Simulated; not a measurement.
Amorphous Ga$_{28}$O$_{42}$, 70 atoms at 4.75 g/cm³, one PBE-relaxed geometry, zone centre. Methods: PBE, scalar-relativistic without spin-orbit coupling; r2SCAN, scalar-relativistic without spin-orbit coupling. Plane waves to 420 eV (r2SCAN 500 eV). At PBE the levels at the filled edge of the gap are localised (band-tail or defect states), and the nearest spread-out levels lie 1.9 eV apart at the zone centre. All rungs ran without spin polarisation.

It comes from a melt-quench run on a machine-learned potential (CHGNet), relaxed afterwards by DFT. O atoms were pushed apart under 1.9 Å during the dynamics, to hinder bonds among them. The hot cell started wider than the set density and was brought back towards it in steps. It is the lowest in DFT energy of 2 quenches. It is a model cell: composition and starting density were chosen by hand, and all elements were melted together. No dispersion term was used. Its density started from a set value of 4.56 and ended at 4.75 g/cm³. Cooling (nominally 53 K/ps over its main leg) ran many orders faster than in experiment, which tends to leave more defects and strain. Values belong to this one cell and scatter from quench to quench. Volume and shape were free in the relaxation.

The relaxation ran on the zone centre alone. At PBE the level gap is 1.53 eV on a 2×2×2 Γ-centred mesh, and the spacing at the zone centre alone 1.53 eV.

What zone-centre spacing does r2SCAN give, roughly?

2.04 eV (+0.51 eV against PBE).

The highest filled and the lowest empty state spread over these numbers of atoms (participation numbers): PBE: 3.5 and 65.9; r2SCAN: 3.4 and 65.6.
